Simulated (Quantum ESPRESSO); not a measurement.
# σyy against uniaxial strain in zinc-blende BP (space group 216): C12 (Quantum ESPRESSO, PBE)

```
CELL_PARAMETERS angstrom
      0.00000     2.27486     2.27486
      2.24074     0.00000     2.27486
      2.24074     2.27486     0.00000
ATOMIC_POSITIONS crystal
  B  0.00000 0.00000 0.00000
  P  0.75000 0.75000 0.75000
```

Method: PBE, PSlibrary PAW (PBE) pseudopotentials (plane waves; Quantum ESPRESSO). Settings: ecutwfc = 65 Ry; ecutrho = 455 Ry; occupations = smearing; smearing = fd; degauss = 0.000734986 Ry; potentials = {B: B.pbe-n-kjpaw_psl.1.0.0.UPF, P: P.pbe-n-kjpaw_psl.1.0.0.UPF}; K_POINTS = automatic 14 14 14 0 0 0; conv_thr = 1e-10 Ry. The cell above is the first row's. The rows stretch one cube axis (x) by the strain ε and hold the other two. Stress is positive in tension. In all rows fractional positions and the k mesh are held.

```csv
ε (%),σyy (GPa)
-1.5,?
-1.0,-0.74
-0.5,-0.34
0.0,0.03
0.5,0.39
1.0,0.73
1.5,1.05
2.0,1.35
```

**Question.** Fit σyy against ε with a parabola, and predict the withheld value at ε = -1.5.

**Answer.** Least squares gives σyy = 0.033 + 0.7340·ε - 0.0376·ε². Residuals (row less fit): -0.001, 0.003, -0.003, -0.001, 0.001, 0.001, -0.001; standard error 0.002 (degrees of freedom: 4). The slope at ε = 0, 0.7340 GPa per cent, gives C12 ≈ 100 × 0.7340 = 73 GPa, for the static lattice. At the withheld row, σyy = 0.033 + 0.7340 × (-1.5) - 0.0376 × (-1.5)² = -1.153 GPa. The calculation gives -1.16 GPa, 0.007 GPa below the prediction (0.3 % of the range of σyy in the table). The row lies outside the fitted rows, so this is an extrapolation.

Carrying the step between the two nearest rows on in a straight line would have given -1.14, off by 0.02; series whose last step already gives the withheld value aren't shown. The reference cell has the volume at which an earlier scan in this program and functional put its minimum by a fit. The runs keep the symmetry of the cell, so they don't test it for distortions. The unstrained cell stands at a pressure of -0.03 GPa, and the constants belong to that pressure. By symmetry this strain leaves no force on the atoms; the largest in the rows is 0.000 eV/Å. Cutoffs and mesh are single choices, not tested for convergence of this quantity. Series with a scatter that would blur these digits, or in which a gap closes, are not shown. Strain series were run only where this level's volume lies within 10 % of a first guess from the measured size.
